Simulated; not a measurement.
Base system: SrTiO3 in the cubic perovskite structure (space group Pm-3m, No. 221).

```yaml
crystal:
  lattice:
    - [3.93642, 0.00000, 0.00000]
    - [0.00000, 3.93642, 0.00000]
    - [0.00000, 0.00000, 3.93642]
  atoms:
    - { symbol: Sr, position: [0.00000, 0.00000, 0.00000] }
    - { symbol: Ti, position: [0.50000, 0.50000, 0.50000] }
    - { symbol: O, position: [0.50000, 0.00000, 0.50000] }
    - { symbol: O, position: [0.00000, 0.50000, 0.50000] }
    - { symbol: O, position: [0.50000, 0.50000, 0.00000] }
```

Cartesian axes are those of the cell as printed.

All numbers come from PBE (PAW; 420 eV plane waves; without spin-orbit coupling).

The change: biaxial strain −0.60 %, plane normal [001], relaxed out of plane (Cartesian); in-plane vectors clamped, the third vector and the atoms free.

How does this affect the energy relative to the base, in-plane stress and out-of-plane strain?

The energy increases by 1.0 meV/atom; the mean in-plane stress (compression positive) is +2.2 GPa; the out-of-plane strain amounts to +0.38 %.

Stability against distortions was not tested. All final runs are without spin polarisation. Many cubic perovskites are stable only at high temperature; tilts and polar distortions were not tested.
